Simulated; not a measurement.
Consider this model of amorphous Si34N36. The frame is taken from the quench, at a set temperature of 300 K (mean kinetic temperature of the stretch 384 K), run with the CHGNet potential and a short-range wall. N atoms were pushed apart under 1.9 Å during the dynamics, to hinder bonds among them. The volume is set by the preparation, not predicted. It is a model cell: composition and starting density were chosen by hand, and all elements were melted together. Formal charges leave 28 electrons over. Levels lie close to the Fermi energy in this frame, and no moments were tried. The stretch lasted under a few ps.

```yaml
crystal:
  lattice:
    - [9.31062, 0.00000, 0.00000]
    - [0.00000, 9.31062, 0.00000]
    - [0.00000, 0.00000, 9.31062]
  atoms:
    - { symbol: Si, position: [0.95184, 0.36642, 0.70786] }
    - { symbol: Si, position: [0.64158, 0.70499, 0.87630] }
    - { symbol: Si, position: [0.31531, 0.55739, 0.57253] }
    - { symbol: Si, position: [0.23988, 0.19690, 0.73735] }
    - { symbol: Si, position: [0.48891, 0.17075, 0.91610] }
    - { symbol: Si, position: [0.40285, 0.90303, 0.77967] }
    - { symbol: Si, position: [0.21798, 0.92944, 0.01712] }
    - { symbol: Si, position: [0.82397, 0.34431, 0.01213] }
    - { symbol: Si, position: [0.87250, 0.62757, 0.12949] }
    - { symbol: Si, position: [0.00396, 0.59336, 0.65023] }
    - { symbol: Si, position: [0.93839, 0.81240, 0.84486] }
    - { symbol: Si, position: [0.71412, 0.33433, 0.46821] }
    - { symbol: Si, position: [0.14606, 0.42910, 0.10657] }
    - { symbol: Si, position: [0.66458, 0.54038, 0.21696] }
    - { symbol: Si, position: [0.63007, 0.39576, 0.77177] }
    - { symbol: Si, position: [0.32885, 0.40376, 0.83313] }
    - { symbol: Si, position: [0.47200, 0.86735, 0.45690] }
    - { symbol: Si, position: [0.21524, 0.64305, 0.87052] }
    - { symbol: Si, position: [0.57054, 0.26260, 0.22630] }
    - { symbol: Si, position: [0.51431, 0.75055, 0.07443] }
    - { symbol: Si, position: [0.99918, 0.33091, 0.37682] }
    - { symbol: Si, position: [0.31490, 0.07799, 0.17468] }
    - { symbol: Si, position: [0.02524, 0.17455, 0.18682] }
    - { symbol: Si, position: [0.00127, 0.89270, 0.31397] }
    - { symbol: Si, position: [0.38856, 0.51904, 0.29985] }
    - { symbol: Si, position: [0.64844, 0.61182, 0.53982] }
    - { symbol: Si, position: [0.70057, 0.87984, 0.15898] }
    - { symbol: Si, position: [0.26109, 0.02588, 0.49724] }
    - { symbol: Si, position: [0.75665, 0.03230, 0.41412] }
    - { symbol: Si, position: [0.07134, 0.57452, 0.37386] }
    - { symbol: Si, position: [0.94342, 0.05915, 0.58800] }
    - { symbol: Si, position: [0.96222, 0.08373, 0.88731] }
    - { symbol: Si, position: [0.40538, 0.33455, 0.52433] }
    - { symbol: Si, position: [0.67685, 0.98594, 0.70925] }
    - { symbol: N, position: [0.07269, 0.96071, 0.50452] }
    - { symbol: N, position: [0.04127, 0.17556, 0.73915] }
    - { symbol: N, position: [0.80484, 0.36117, 0.82303] }
    - { symbol: N, position: [0.05777, 0.93986, 0.92575] }
    - { symbol: N, position: [0.67774, 0.37618, 0.12781] }
    - { symbol: N, position: [0.44479, 0.35161, 0.32211] }
    - { symbol: N, position: [0.36072, 0.97664, 0.34515] }
    - { symbol: N, position: [0.06428, 0.69329, 0.79025] }
    - { symbol: N, position: [0.88645, 0.16278, 0.03722] }
    - { symbol: N, position: [0.19334, 0.24087, 0.13881] }
    - { symbol: N, position: [0.10686, 0.98680, 0.20144] }
    - { symbol: N, position: [0.33802, 0.56716, 0.74926] }
    - { symbol: N, position: [0.31795, 0.80756, 0.91643] }
    - { symbol: N, position: [0.98571, 0.70803, 0.27204] }
    - { symbol: N, position: [0.70003, 0.19995, 0.35743] }
    - { symbol: N, position: [0.45306, 0.65956, 0.46747] }
    - { symbol: N, position: [0.49899, 0.59794, 0.18245] }
    - { symbol: N, position: [0.82672, 0.70307, 0.94393] }
    - { symbol: N, position: [0.57669, 0.34796, 0.59887] }
    - { symbol: N, position: [0.95466, 0.46583, 0.06129] }
    - { symbol: N, position: [0.34619, 0.90982, 0.60590] }
    - { symbol: N, position: [0.21112, 0.53693, 0.25220] }
    - { symbol: N, position: [0.63065, 0.94859, 0.52342] }
    - { symbol: N, position: [0.62433, 0.13888, 0.80045] }
    - { symbol: N, position: [0.48868, 0.35538, 0.88923] }
    - { symbol: N, position: [0.57817, 0.84183, 0.77633] }
    - { symbol: N, position: [0.71955, 0.51809, 0.40195] }
    - { symbol: N, position: [0.13739, 0.61812, 0.53381] }
    - { symbol: N, position: [0.28052, 0.19403, 0.55836] }
    - { symbol: N, position: [0.63598, 0.58092, 0.73249] }
    - { symbol: N, position: [0.82958, 0.93848, 0.28335] }
    - { symbol: N, position: [0.23903, 0.49603, 0.97638] }
    - { symbol: N, position: [0.88985, 0.30199, 0.53156] }
    - { symbol: N, position: [0.85252, 0.94262, 0.74167] }
    - { symbol: N, position: [0.33345, 0.08488, 0.86299] }
    - { symbol: N, position: [0.48489, 0.13857, 0.11125] }
```

Method: PBE, scalar-relativistic without spin-orbit coupling (plane waves to 420 eV, PAW). Sampling: the zone centre alone; Fermi-Dirac width 0.02 eV; no spin polarisation. One k-point is coarse where levels lie close to the Fermi energy, as here: forces can move by some tenths of an eV/Å on a denser mesh.

Task: What static pressure (without the ions' kinetic part) does the frame have on this sampling and cutoff?

Result: 6.14 GPa

Task: Give the forces on the atoms.

Result: 
| atom | Fx | Fy | Fz |
|---|---|---|---|
| Si1 | -0.56 | -1.16 | -0.74 |
| Si2 | 1.86 | -1.53 | -0.84 |
| Si3 | -0.19 | 2.21 | -1.28 |
| Si4 | -0.92 | 0.13 | 1.64 |
| Si5 | 1.91 | -0.35 | 1.47 |
| Si6 | -0.63 | 0.66 | 0.03 |
| Si7 | -0.02 | 1.89 | 0.37 |
| Si8 | 0.11 | -1.05 | 0.19 |
| Si9 | 0.13 | 1.03 | -1.06 |
| Si10 | -2.19 | 0.05 | 0.46 |
| Si11 | 1.17 | -0.53 | 1.41 |
| Si12 | 1.20 | 2.63 | 1.83 |
| Si13 | -0.97 | -1.32 | 2.24 |
| Si14 | 2.97 | -0.02 | 0.46 |
| Si15 | -0.40 | -0.49 | -0.36 |
| Si16 | -1.60 | 1.77 | 1.37 |
| Si17 | -0.26 | -0.27 | 0.63 |
| Si18 | 2.83 | 1.30 | -0.57 |
| Si19 | 1.01 | -2.68 | -1.74 |
| Si20 | -2.00 | 0.47 | 1.73 |
| Si21 | -0.23 | 0.08 | 0.69 |
| Si22 | 0.26 | -0.93 | 0.57 |
| Si23 | 0.03 | -2.67 | -0.42 |
| Si24 | 1.43 | -0.67 | 1.20 |
| Si25 | -1.35 | 2.97 | -0.25 |
| Si26 | -1.43 | 1.87 | 1.59 |
| Si27 | 0.55 | -0.15 | -0.35 |
| Si28 | -2.17 | -2.66 | -1.66 |
| Si29 | -0.94 | 1.28 | 2.89 |
| Si30 | -0.16 | -1.02 | -2.87 |
| Si31 | -0.49 | 0.10 | -0.31 |
| Si32 | -1.54 | 0.38 | 0.02 |
| Si33 | 0.11 | -0.85 | -1.97 |
| Si34 | -2.69 | 0.37 | 0.31 |
| N35 | 0.90 | 0.17 | -2.05 |
| N36 | -0.07 | -0.28 | -0.08 |
| N37 | 0.20 | -0.17 | 1.21 |
| N38 | -0.39 | -1.36 | -0.33 |
| N39 | 0.71 | -0.36 | -0.78 |
| N40 | -0.24 | -1.30 | 3.18 |
| N41 | -0.59 | 1.31 | 0.02 |
| N42 | 0.03 | 0.52 | 0.56 |
| N43 | 1.35 | 1.47 | -0.01 |
| N44 | -0.55 | 1.05 | -0.62 |
| N45 | -0.60 | 1.70 | -0.01 |
| N46 | -0.95 | 0.54 | -0.10 |
| N47 | -1.54 | -2.54 | 0.13 |
| N48 | -0.34 | -0.40 | -0.34 |
| N49 | -2.07 | -1.48 | -2.52 |
| N50 | -0.53 | -0.99 | 0.19 |
| N51 | -0.90 | 0.27 | -0.69 |
| N52 | -0.44 | 0.98 | 0.30 |
| N53 | 0.34 | -0.56 | -1.56 |
| N54 | 2.34 | 0.24 | 1.32 |
| N55 | 1.51 | -1.10 | 0.67 |
| N56 | 0.29 | -0.33 | 0.52 |
| N57 | 0.51 | 0.61 | -0.19 |
| N58 | 0.52 | -1.92 | -0.69 |
| N59 | 1.35 | -0.15 | 0.35 |
| N60 | -1.09 | 2.18 | 0.22 |
| N61 | -0.55 | -2.38 | -0.88 |
| N62 | 3.24 | 0.13 | -0.98 |
| N63 | 0.90 | 1.58 | -0.09 |
| N64 | 0.36 | -0.52 | -0.27 |
| N65 | -1.28 | 0.46 | -0.63 |
| N66 | 0.81 | 0.36 | -2.40 |
| N67 | -0.37 | 0.24 | 1.87 |
| N68 | 2.22 | 1.76 | 0.51 |
| N69 | -0.82 | -1.52 | -2.39 |
| N70 | 0.87 | 0.93 | -0.12 |
(forces in eV/Å)
